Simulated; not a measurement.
**bcc Nb (0 0 1) on diamond (0 0 1) (film strained to the substrate, started from cuts of the bulks and a machine-learned relaxation; slabs C128 and Nb30, which can lie off the formulas)**

A periodic stack without vacuum, bcc Nb (0 0 1) on diamond (0 0 1) (film strained to the substrate, started from cuts of the bulks and a machine-learned relaxation; slabs C128 and Nb30, which can lie off the formulas): substrate slab C128, film Nb30, surface cells [[0, -2], [4, 2]] and [[-2, 1], [-1, -2]], film strained by -3.5 and -3.5 %, outermost planes C/C and Nb/Nb as cut, which need not be the usual terminations and can put a slab off its formula.

The start was prepared with a machine-learned potential, and the result is one local minimum, with the in-plane cell held and forces under 0.04 eV/Å; the film can end far from its bulk form.

Calculation: PBE (plane waves to 420 eV, PAW). Scalar-relativistic, without spin–orbit coupling; the runs are not spin-polarised; PBE gaps are too small against experiment. Its k-point mesh 4×4×1, Fermi–Dirac width 0.05 eV.

interface area: 51.0 Å²
period: 25.60 Å
heights between the nearest atoms of the two slabs at the two interfaces: 1.78 and 1.78 Å
C–Nb contacts across the interfaces within 1.22 times the sum of covalent radii: 36, mean 2.48 Å
hole barrier (PBE): 0.67 eV
electron barrier (PBE): 3.46 eV

```yaml
crystal:
  lattice:
    - [7.14309, 0.00004, -0.01622]
    - [0.00009, 7.14279, 0.06871]
    - [-3.33264, 0.24606, 25.60666]
  atoms:
    - { symbol: C, position: [0.52437, 0.01629, 0.07102] }
    - { symbol: C, position: [0.03993, 0.99851, 0.07090] }
    - { symbol: C, position: [0.77426, 0.26906, 0.07077] }
    - { symbol: C, position: [0.28866, 0.24728, 0.07078] }
    - { symbol: C, position: [0.53879, 0.49996, 0.07079] }
    - { symbol: C, position: [0.02337, 0.51786, 0.07087] }
    - { symbol: C, position: [0.78835, 0.74862, 0.06995] }
    - { symbol: C, position: [0.27407, 0.76772, 0.06995] }
    - { symbol: C, position: [0.59406, 0.18405, 0.03962] }
    - { symbol: C, position: [0.18258, 0.08986, 0.03885] }
    - { symbol: C, position: [0.85051, 0.43053, 0.03891] }
    - { symbol: C, position: [0.43911, 0.33622, 0.03962] }
    - { symbol: C, position: [0.67487, 0.59554, 0.03771] }
    - { symbol: C, position: [0.09708, 0.68346, 0.03956] }
    - { symbol: C, position: [0.93653, 0.83744, 0.03963] }
    - { symbol: C, position: [0.35728, 0.92511, 0.03788] }
    - { symbol: C, position: [0.31602, 0.00283, 0.14322] }
    - { symbol: C, position: [0.81409, 0.00343, 0.13878] }
    - { symbol: C, position: [0.56577, 0.25328, 0.14306] }
    - { symbol: C, position: [0.06376, 0.25353, 0.13881] }
    - { symbol: C, position: [0.31354, 0.50345, 0.13875] }
    - { symbol: C, position: [0.81564, 0.50358, 0.14318] }
    - { symbol: C, position: [0.56375, 0.75340, 0.13870] }
    - { symbol: C, position: [0.06576, 0.75320, 0.14298] }
    - { symbol: C, position: [0.42524, 0.12914, 0.10991] }
    - { symbol: C, position: [0.92168, 0.13122, 0.10250] }
    - { symbol: C, position: [0.67479, 0.38185, 0.10985] }
    - { symbol: C, position: [0.17152, 0.38075, 0.10250] }
    - { symbol: C, position: [0.42075, 0.63049, 0.10234] }
    - { symbol: C, position: [0.92351, 0.63077, 0.10977] }
    - { symbol: C, position: [0.67236, 0.88135, 0.10242] }
    - { symbol: C, position: [0.17669, 0.88019, 0.10979] }
    - { symbol: C, position: [0.59947, 0.99690, 0.21076] }
    - { symbol: C, position: [0.09646, 0.00006, 0.21084] }
    - { symbol: C, position: [0.84938, 0.24696, 0.21076] }
    - { symbol: C, position: [0.34639, 0.25009, 0.21081] }
    - { symbol: C, position: [0.59630, 0.50013, 0.21082] }
    - { symbol: C, position: [0.09932, 0.49697, 0.21077] }
    - { symbol: C, position: [0.84640, 0.75022, 0.21081] }
    - { symbol: C, position: [0.34938, 0.74677, 0.21076] }
    - { symbol: C, position: [0.70791, 0.12434, 0.17587] }
    - { symbol: C, position: [0.20489, 0.12740, 0.17598] }
    - { symbol: C, position: [0.95785, 0.37446, 0.17593] }
    - { symbol: C, position: [0.45483, 0.37754, 0.17591] }
    - { symbol: C, position: [0.70468, 0.62782, 0.17597] }
    - { symbol: C, position: [0.20766, 0.62414, 0.17587] }
    - { symbol: C, position: [0.95509, 0.87769, 0.17591] }
    - { symbol: C, position: [0.45809, 0.87395, 0.17595] }
    - { symbol: C, position: [0.38099, 0.99355, 0.28036] }
    - { symbol: C, position: [0.88093, 0.99382, 0.28077] }
    - { symbol: C, position: [0.63097, 0.24359, 0.28036] }
    - { symbol: C, position: [0.13094, 0.24380, 0.28076] }
    - { symbol: C, position: [0.38091, 0.49378, 0.28077] }
    - { symbol: C, position: [0.88095, 0.49360, 0.28036] }
    - { symbol: C, position: [0.63092, 0.74381, 0.28076] }
    - { symbol: C, position: [0.13096, 0.74355, 0.28036] }
    - { symbol: C, position: [0.48944, 0.12095, 0.24536] }
    - { symbol: C, position: [0.98943, 0.12122, 0.24600] }
    - { symbol: C, position: [0.73939, 0.37100, 0.24536] }
    - { symbol: C, position: [0.23944, 0.37123, 0.24599] }
    - { symbol: C, position: [0.48938, 0.62115, 0.24601] }
    - { symbol: C, position: [0.98938, 0.62101, 0.24537] }
    - { symbol: C, position: [0.73949, 0.87128, 0.24600] }
    - { symbol: C, position: [0.23945, 0.87092, 0.24538] }
    - { symbol: C, position: [0.66398, 0.98904, 0.35065] }
    - { symbol: C, position: [0.16395, 0.98867, 0.35000] }
    - { symbol: C, position: [0.91405, 0.23894, 0.35064] }
    - { symbol: C, position: [0.41407, 0.23879, 0.35001] }
    - { symbol: C, position: [0.66398, 0.48873, 0.35001] }
    - { symbol: C, position: [0.16405, 0.48895, 0.35065] }
    - { symbol: C, position: [0.91400, 0.73874, 0.35002] }
    - { symbol: C, position: [0.41399, 0.73900, 0.35065] }
    - { symbol: C, position: [0.77246, 0.11639, 0.31565] }
    - { symbol: C, position: [0.27253, 0.11615, 0.31525] }
    - { symbol: C, position: [0.02248, 0.36636, 0.31565] }
    - { symbol: C, position: [0.52251, 0.36617, 0.31525] }
    - { symbol: C, position: [0.77249, 0.61616, 0.31525] }
    - { symbol: C, position: [0.27245, 0.61637, 0.31566] }
    - { symbol: C, position: [0.02250, 0.86614, 0.31524] }
    - { symbol: C, position: [0.52246, 0.86639, 0.31565] }
    - { symbol: C, position: [0.44539, 0.98598, 0.42009] }
    - { symbol: C, position: [0.94843, 0.98227, 0.42010] }
    - { symbol: C, position: [0.69585, 0.23582, 0.42015] }
    - { symbol: C, position: [0.19877, 0.23210, 0.42004] }
    - { symbol: C, position: [0.44868, 0.48241, 0.42012] }
    - { symbol: C, position: [0.94551, 0.48547, 0.42008] }
    - { symbol: C, position: [0.69846, 0.73253, 0.42004] }
    - { symbol: C, position: [0.19560, 0.73563, 0.42012] }
    - { symbol: C, position: [0.55410, 0.11315, 0.38527] }
    - { symbol: C, position: [0.05706, 0.10971, 0.38520] }
    - { symbol: C, position: [0.80409, 0.36299, 0.38523] }
    - { symbol: C, position: [0.30715, 0.35981, 0.38520] }
    - { symbol: C, position: [0.55703, 0.60986, 0.38520] }
    - { symbol: C, position: [0.05405, 0.61299, 0.38526] }
    - { symbol: C, position: [0.80697, 0.85990, 0.38519] }
    - { symbol: C, position: [0.30399, 0.86307, 0.38525] }
    - { symbol: C, position: [0.72706, 0.97973, 0.48621] }
    - { symbol: C, position: [0.23133, 0.97858, 0.49362] }
    - { symbol: C, position: [0.98019, 0.22912, 0.48625] }
    - { symbol: C, position: [0.48287, 0.22946, 0.49368] }
    - { symbol: C, position: [0.73191, 0.47911, 0.49358] }
    - { symbol: C, position: [0.22859, 0.47810, 0.48608] }
    - { symbol: C, position: [0.98169, 0.72869, 0.49344] }
    - { symbol: C, position: [0.47811, 0.73070, 0.48618] }
    - { symbol: C, position: [0.83777, 0.10678, 0.45303] }
    - { symbol: C, position: [0.33978, 0.10650, 0.45733] }
    - { symbol: C, position: [0.08778, 0.35635, 0.45280] }
    - { symbol: C, position: [0.59006, 0.35639, 0.45727] }
    - { symbol: C, position: [0.83953, 0.60646, 0.45719] }
    - { symbol: C, position: [0.33770, 0.60674, 0.45295] }
    - { symbol: C, position: [0.08951, 0.85646, 0.45723] }
    - { symbol: C, position: [0.58738, 0.85710, 0.45283] }
    - { symbol: C, position: [0.54718, 0.93399, 0.55833] }
    - { symbol: C, position: [0.96743, 0.02239, 0.55643] }
    - { symbol: C, position: [0.80692, 0.17633, 0.55638] }
    - { symbol: C, position: [0.22895, 0.26418, 0.55810] }
    - { symbol: C, position: [0.46347, 0.52400, 0.55666] }
    - { symbol: C, position: [0.05409, 0.42890, 0.55726] }
    - { symbol: C, position: [0.72156, 0.76960, 0.55697] }
    - { symbol: C, position: [0.30775, 0.67644, 0.55623] }
    - { symbol: C, position: [0.62975, 0.09201, 0.52613] }
    - { symbol: C, position: [0.11544, 0.11117, 0.52604] }
    - { symbol: C, position: [0.88040, 0.34212, 0.52521] }
    - { symbol: C, position: [0.36459, 0.36017, 0.52508] }
    - { symbol: C, position: [0.61459, 0.61268, 0.52531] }
    - { symbol: C, position: [0.12896, 0.59094, 0.52510] }
    - { symbol: C, position: [0.86374, 0.86148, 0.52503] }
    - { symbol: C, position: [0.37913, 0.84355, 0.52518] }
    - { symbol: Nb, position: [0.76339, 0.99001, 0.69747] }
    - { symbol: Nb, position: [0.96215, 0.58572, 0.69854] }
    - { symbol: Nb, position: [0.35578, 0.78710, 0.69999] }
    - { symbol: Nb, position: [0.56971, 0.38453, 0.69938] }
    - { symbol: Nb, position: [0.16094, 0.18326, 0.69704] }
    - { symbol: Nb, position: [0.60929, 0.70973, 0.62873] }
    - { symbol: Nb, position: [0.85563, 0.32878, 0.62903] }
    - { symbol: Nb, position: [0.24743, 0.47674, 0.62775] }
    - { symbol: Nb, position: [0.42574, 0.09120, 0.62995] }
    - { symbol: Nb, position: [0.00130, 0.85779, 0.62924] }
    - { symbol: Nb, position: [0.82825, 0.97329, 0.83189] }
    - { symbol: Nb, position: [0.02420, 0.57427, 0.83190] }
    - { symbol: Nb, position: [0.42694, 0.77522, 0.83329] }
    - { symbol: Nb, position: [0.62241, 0.37475, 0.83150] }
    - { symbol: Nb, position: [0.22966, 0.17457, 0.83143] }
    - { symbol: Nb, position: [0.69125, 0.68014, 0.76452] }
    - { symbol: Nb, position: [0.89643, 0.28032, 0.76402] }
    - { symbol: Nb, position: [0.29821, 0.48046, 0.76489] }
    - { symbol: Nb, position: [0.49396, 0.07994, 0.76275] }
    - { symbol: Nb, position: [0.09284, 0.88146, 0.76413] }
    - { symbol: Nb, position: [0.91105, 0.99977, 0.96666] }
    - { symbol: Nb, position: [0.05713, 0.52976, 0.96685] }
    - { symbol: Nb, position: [0.48720, 0.76558, 0.96617] }
    - { symbol: Nb, position: [0.66668, 0.38071, 0.96754] }
    - { symbol: Nb, position: [0.30520, 0.14704, 0.96812] }
    - { symbol: Nb, position: [0.75658, 0.67260, 0.89888] }
    - { symbol: Nb, position: [0.95562, 0.26926, 0.89753] }
    - { symbol: Nb, position: [0.34701, 0.47156, 0.89684] }
    - { symbol: Nb, position: [0.56071, 0.06925, 0.89601] }
    - { symbol: Nb, position: [0.15424, 0.86566, 0.89876] }
```
